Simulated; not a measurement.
Take SnTe in the rock salt structure (space group Fm-3m, No. 225; a = 6.370 Å) as the base.

All numbers come from DFT with r2SCAN, PAW potentials and a 500 eV plane-wave cutoff, spin-orbit coupling left out.

One change was made to it. Results:

The lattice parameter a falls by 0.569 Å to 5.801 Å; the band gap becomes zero (base: 0.13 eV).

Problem. What was done to the base?
A. 2.1 GPa
B. 22.5 GPa
C. 9 GPa
D. 0.9 GPa
E. 30 GPa

Solution. B, 22.5 GPa. For comparison, the band gap in the other runs: 30 GPa gives zero; 0.9 GPa gives 0.07 eV; 2.1 GPa gives zero; 9 GPa gives zero.

Spin-orbit coupling is missing from the scalar runs, and it is large for Te. Relaxations can't break the symmetry they start with, and stability was not tested. So far from ambient conditions the real material may have changed phase. A zero or small gap at this level can be the functional's error rather than a property of the material.
